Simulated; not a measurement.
Take Mg$_{2}$Sn (space group Fm-3m, No. 225; a = 6.8176 Å; relaxed with 0.1 eV smearing) as the base. Axes: x, y, z lie along the cube axes.

Computed with PBE, no spin-orbit coupling.

Now apply this change: uniaxial strain ε_zz = +1.00 %, all other strain components held at zero; the atoms relax in the strained cell.

### Question
Predict the stress tensor and what it implies for the stiffness.

### Answer
Stress of the strained cell less that of the base (GPa, compression positive):
```
   -0.2     0.0     0.0
    0.0    -0.2     0.0
    0.0     0.0    -0.7
```

Then −Δσ_ii/ε with ε = 0.0100 gives relaxed-ion elastic constants: C33 ≈ 68 GPa.

Stability against distortions was not tested.
